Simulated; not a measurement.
Structure of amorphous Si36P8O92 (periodic cell):

```yaml
crystal:
  lattice:
    - [12.29326, 0.00611, 0.08470]
    - [0.00611, 12.03585, 0.01570]
    - [0.08470, 0.01570, 12.96467]
  atoms:
    - { symbol: Si, position: [0.38372, 0.35415, 0.15931] }
    - { symbol: Si, position: [0.32154, 0.49492, 0.35473] }
    - { symbol: Si, position: [0.47187, 0.71201, 0.35752] }
    - { symbol: Si, position: [0.34824, 0.74550, 0.04838] }
    - { symbol: Si, position: [0.05138, 0.01460, 0.90618] }
    - { symbol: Si, position: [0.45302, 0.94240, 0.44352] }
    - { symbol: Si, position: [0.21846, 0.68667, 0.84145] }
    - { symbol: Si, position: [0.01442, 0.55878, 0.85263] }
    - { symbol: Si, position: [0.32302, 0.30721, 0.76487] }
    - { symbol: Si, position: [0.48719, 0.53567, 0.05340] }
    - { symbol: Si, position: [0.61579, 0.38240, 0.17666] }
    - { symbol: Si, position: [0.00708, 0.93545, 0.12920] }
    - { symbol: Si, position: [0.89554, 0.01201, 0.72545] }
    - { symbol: Si, position: [0.83748, 0.37097, 0.05771] }
    - { symbol: Si, position: [0.26717, 0.34348, 0.54724] }
    - { symbol: Si, position: [0.59112, 0.74626, 0.78292] }
    - { symbol: Si, position: [0.69490, 0.69412, 0.29198] }
    - { symbol: Si, position: [0.87763, 0.79805, 0.65791] }
    - { symbol: Si, position: [0.04676, 0.27528, 0.12944] }
    - { symbol: Si, position: [0.49417, 0.74871, 0.57708] }
    - { symbol: Si, position: [0.95344, 0.67129, 0.48978] }
    - { symbol: Si, position: [0.02578, 0.50451, 0.07729] }
    - { symbol: Si, position: [0.80313, 0.69877, 0.87117] }
    - { symbol: Si, position: [0.78332, 0.80751, 0.10146] }
    - { symbol: Si, position: [0.72290, 0.30733, 0.86265] }
    - { symbol: Si, position: [0.38721, 0.98462, 0.96981] }
    - { symbol: Si, position: [0.13964, 0.72448, 0.16544] }
    - { symbol: Si, position: [0.24018, 0.15306, 0.08341] }
    - { symbol: Si, position: [0.11691, 0.09325, 0.26289] }
    - { symbol: Si, position: [0.52115, 0.43328, 0.82995] }
    - { symbol: Si, position: [0.10028, 0.37729, 0.71337] }
    - { symbol: Si, position: [0.62093, 0.10494, 0.97234] }
    - { symbol: Si, position: [0.80044, 0.85081, 0.45502] }
    - { symbol: Si, position: [0.40711, 0.62190, 0.74145] }
    - { symbol: Si, position: [0.24064, 0.90953, 0.80603] }
    - { symbol: Si, position: [0.68503, 0.05640, 0.38664] }
    - { symbol: P, position: [0.89000, 0.25456, 0.69384] }
    - { symbol: P, position: [0.19137, 0.12476, 0.74909] }
    - { symbol: P, position: [0.29301, 0.13271, 0.40371] }
    - { symbol: P, position: [0.76238, 0.52615, 0.45392] }
    - { symbol: P, position: [0.17144, 0.67125, 0.38365] }
    - { symbol: P, position: [0.74406, 0.30337, 0.35379] }
    - { symbol: P, position: [0.65666, 0.99578, 0.78957] }
    - { symbol: P, position: [0.63007, 0.00010, 0.16895] }
    - { symbol: O, position: [0.27123, 0.71781, 0.15010] }
    - { symbol: O, position: [0.56712, 0.70413, 0.26759] }
    - { symbol: O, position: [0.89287, 0.48951, 0.09198] }
    - { symbol: O, position: [0.08877, 0.67096, 0.85344] }
    - { symbol: O, position: [0.84291, 0.28470, 0.29181] }
    - { symbol: O, position: [0.35788, 0.17616, 0.31674] }
    - { symbol: O, position: [0.50899, 0.30710, 0.15749] }
    - { symbol: O, position: [0.29211, 0.07377, 0.99616] }
    - { symbol: O, position: [0.20019, 0.55268, 0.33722] }
    - { symbol: O, position: [0.61791, 0.87405, 0.81611] }
    - { symbol: O, position: [0.12676, 0.21149, 0.04674] }
    - { symbol: O, position: [0.05074, 0.48711, 0.95394] }
    - { symbol: O, position: [0.13685, 0.91286, 0.88762] }
    - { symbol: O, position: [0.35138, 0.33099, 0.64358] }
    - { symbol: O, position: [0.50028, 0.05363, 0.96830] }
    - { symbol: O, position: [0.91909, 0.12889, 0.66630] }
    - { symbol: O, position: [0.42319, 0.34054, 0.83840] }
    - { symbol: O, position: [0.93794, 0.00774, 0.84345] }
    - { symbol: O, position: [0.76619, 0.70726, 0.18538] }
    - { symbol: O, position: [0.76379, 0.98821, 0.72237] }
    - { symbol: O, position: [0.01808, 0.01713, 0.02770] }
    - { symbol: O, position: [0.14887, 0.38876, 0.59371] }
    - { symbol: O, position: [0.70256, 0.02826, 0.89996] }
    - { symbol: O, position: [0.67684, 0.89065, 0.11452] }
    - { symbol: O, position: [0.43415, 0.84449, 0.35695] }
    - { symbol: O, position: [0.35716, 0.93985, 0.85467] }
    - { symbol: O, position: [0.94508, 0.69097, 0.61417] }
    - { symbol: O, position: [0.11203, 0.73040, 0.29058] }
    - { symbol: O, position: [0.88731, 0.88080, 0.13291] }
    - { symbol: O, position: [0.70405, 0.56532, 0.54580] }
    - { symbol: O, position: [0.09751, 0.83865, 0.11421] }
    - { symbol: O, position: [0.45626, 0.66703, 0.05244] }
    - { symbol: O, position: [0.14419, 0.18877, 0.66334] }
    - { symbol: O, position: [0.51363, 0.99414, 0.19333] }
    - { symbol: O, position: [0.85612, 0.32132, 0.60565] }
    - { symbol: O, position: [0.92508, 0.27177, 0.08015] }
    - { symbol: O, position: [0.06318, 0.21532, 0.24183] }
    - { symbol: O, position: [0.30458, 0.17142, 0.78528] }
    - { symbol: O, position: [0.48709, 0.51493, 0.73573] }
    - { symbol: O, position: [0.88677, 0.59451, 0.86855] }
    - { symbol: O, position: [0.70646, 0.02876, 0.26268] }
    - { symbol: O, position: [0.64088, 0.38570, 0.79854] }
    - { symbol: O, position: [0.64096, 0.23059, 0.93358] }
    - { symbol: O, position: [0.39358, 0.67756, 0.62852] }
    - { symbol: O, position: [0.79879, 0.75934, 0.98459] }
    - { symbol: O, position: [0.78338, 0.98577, 0.44206] }
    - { symbol: O, position: [0.91832, 0.78758, 0.43080] }
    - { symbol: O, position: [0.37910, 0.46319, 0.08257] }
    - { symbol: O, position: [0.11726, 0.12093, 0.85071] }
    - { symbol: O, position: [0.23958, 0.78714, 0.75770] }
    - { symbol: O, position: [0.56497, 0.01581, 0.42399] }
    - { symbol: O, position: [0.17292, 0.08633, 0.37757] }
    - { symbol: O, position: [0.95134, 0.91249, 0.65812] }
    - { symbol: O, position: [0.04444, 0.49738, 0.74506] }
    - { symbol: O, position: [0.53148, 0.49651, 0.94028] }
    - { symbol: O, position: [0.21395, 0.00135, 0.71524] }
    - { symbol: O, position: [0.08462, 0.40513, 0.14128] }
    - { symbol: O, position: [0.58220, 0.50899, 0.13996] }
    - { symbol: O, position: [0.31796, 0.43634, 0.46816] }
    - { symbol: O, position: [0.46801, 0.71149, 0.81914] }
    - { symbol: O, position: [0.38694, 0.87468, 0.04374] }
    - { symbol: O, position: [0.46337, 0.87914, 0.55532] }
    - { symbol: O, position: [0.26466, 0.22060, 0.49019] }
    - { symbol: O, position: [0.33986, 0.39874, 0.27025] }
    - { symbol: O, position: [0.84304, 0.78156, 0.77809] }
    - { symbol: O, position: [0.52772, 0.69074, 0.46919] }
    - { symbol: O, position: [0.26876, 0.71717, 0.95259] }
    - { symbol: O, position: [0.31629, 0.25615, 0.10940] }
    - { symbol: O, position: [0.29006, 0.58473, 0.79219] }
    - { symbol: O, position: [0.66623, 0.09569, 0.09038] }
    - { symbol: O, position: [0.59433, 0.74132, 0.65830] }
    - { symbol: O, position: [0.67868, 0.66570, 0.84063] }
    - { symbol: O, position: [0.21413, 0.06962, 0.17937] }
    - { symbol: O, position: [0.72489, 0.57146, 0.34351] }
    - { symbol: O, position: [0.71859, 0.79413, 0.37359] }
    - { symbol: O, position: [0.80740, 0.37401, 0.93509] }
    - { symbol: O, position: [0.88852, 0.55902, 0.45128] }
    - { symbol: O, position: [0.02378, 0.99945, 0.23936] }
    - { symbol: O, position: [0.64135, 0.35726, 0.29934] }
    - { symbol: O, position: [0.40592, 0.59634, 0.33500] }
    - { symbol: O, position: [0.34834, 0.02901, 0.45889] }
    - { symbol: O, position: [0.20370, 0.36168, 0.79263] }
    - { symbol: O, position: [0.99340, 0.29901, 0.75104] }
    - { symbol: O, position: [0.69724, 0.19283, 0.40800] }
    - { symbol: O, position: [0.26030, 0.73400, 0.43091] }
    - { symbol: O, position: [0.57401, 0.06994, 0.74639] }
    - { symbol: O, position: [0.06996, 0.62308, 0.11730] }
    - { symbol: O, position: [0.72304, 0.34557, 0.11465] }
    - { symbol: O, position: [0.77851, 0.82084, 0.57657] }
    - { symbol: O, position: [0.07890, 0.64261, 0.46341] }
    - { symbol: O, position: [0.75849, 0.39375, 0.44334] }
    - { symbol: O, position: [0.80065, 0.23484, 0.78327] }
```

Methods: PBE, scalar-relativistic without spin-orbit coupling; r2SCAN, scalar-relativistic without spin-orbit coupling; HSE06, scalar-relativistic without spin-orbit coupling. Neutral PBE cell, which sets geometry, pressure and energy: sampling: a 2×2×2 Γ-centred mesh; Fermi-Dirac width 0.02 eV; no spin polarisation. Exact exchange is cut at the faces of this 12 Å cell, which leaves hybrid gaps a finite-size error.

Preparation: random packing, a CHGNet melt and quench, and a DFT relaxation. O atoms were pushed apart under 1.9 Å during the dynamics, to hinder bonds among them. The hot cell started wider than the set density and was brought back towards it in steps. It is the lowest in DFT energy of 4 quenches. It is a model cell: composition and starting density were chosen by hand, and all elements were melted together. No dispersion term was used. A short ab initio anneal came between quench and relaxation. Its density started from a set value of 2.36 and ended at 2.36 g/cm³. The quench (nominally 150 K/ps over its main leg) was far faster than any real one, so the model tends to hold more defects than a real film. One small periodic cell is one sample of the glass; other quenches scatter about these values. The volume was held where the preparation left it and the shape relaxed.

### Question
Give the pressure, the energy against reference phases and the spacing of the highest filled and lowest empty levels.

### Answer

| Property | Result |
|---|---|
| Pressure on a 2×2×2 Γ-centred mesh | 16.9 kbar |
| Largest force and stress component on that mesh (the relaxation ran on the zone centre alone) | 0.03 eV/Å and 1.7 GPa |
| Energy relative to alpha cristobalite + P2O5 (Fdd2) (lowest mix at this level among the phases computed, not always the ambient ones) | 0.070 eV/atom |
| Level gap on a 2×2×2 Γ-centred mesh (PBE) | 4.73 eV |
| Level gap at the zone centre (PBE) | 4.73 eV |
| Level gap at the zone centre (r2SCAN) | 5.39 eV |
| Level gap at the zone centre (HSE06) | 6.52 eV |
| Distance between the nearest levels spread over more than a fifth of the atoms or a third of the atoms of their main element (six at least) (PBE, zone centre) | 5.78 eV |

### Question
At PBE and the zone centre, how localised are the states just below and above the Fermi level (participation number: the atoms over which a state spreads)?

### Answer
The highest filled state is spread over 2.8 atoms' worth, largest on O50, with weights by element (charge in smoothed Voronoi cells) O 0.94, P 0.05, Si 0.01. The lowest empty state is spread over 116.6 atoms' worth, largest on Si36, with weights by element (charge in smoothed Voronoi cells) O 0.70, Si 0.25, P 0.05.

At PBE the levels at the filled edge of the gap are localised (band-tail or defect states), and the nearest spread-out levels lie 5.8 eV apart at the zone centre.

Neighbours within Si-Si 2.60 Å, Si-P 2.55 Å, Si-O 1.90 Å, P-P 2.50 Å, P-O 1.84 Å, O-O 1.58 Å count as bonded. Two cations that share two anions don't count as bonded, nor two that share one unless they lie closer than Si-Si 2.38 Å, Si-P 2.33 Å, P-P 2.29 Å.

Added carriers, by the program with PBE, scalar-relativistic without spin-orbit coupling on the zone centre alone. Charged cells keep the cell fixed and stand in a uniform background, with no image correction, at a width of 0.01 eV; where the count is odd the moment is locked at 1 μB, unless the neutral cell bore moments. Each starts from the undistorted neutral geometry alone. PBE's self-interaction favours spread-out carriers, so it can miss traps that a hybrid finds.

### Question
What happens at PBE when the cell takes an extra electron and the atoms relax?

### Answer
Relaxation lowers the charged cell by 0.02 eV. The largest moves are O74 0.06 Å, O108 0.05 Å, O124 0.05 Å, O112 0.05 Å. The level that holds the added charge spreads over 116.9 atoms' worth, most on Si36 (weight 0.02): a carrier spread over the cell. No bond crosses its cut-off with a change of over 0.15 Å. Made neutral again at that geometry, the cell lies +0.02 eV from the neutral start.

### Question
What happens at PBE when the cell takes a hole and the atoms relax?

### Answer
Relaxation lowers the charged cell by 0.13 eV. The largest moves are O50 0.06 Å, P39 0.06 Å, O74 0.06 Å, O79 0.04 Å. The level that was emptied spreads over 7.9 atoms' worth, most on O50 (weight 0.29): a partly localised carrier. No bond crosses its cut-off with a change of over 0.15 Å. Made neutral again at that geometry, the cell lies +0.17 eV from the neutral start.

A PBE run started with 1 μB on atoms that lack a bond or may hold spare charge lost its moments; other starts weren't tried.
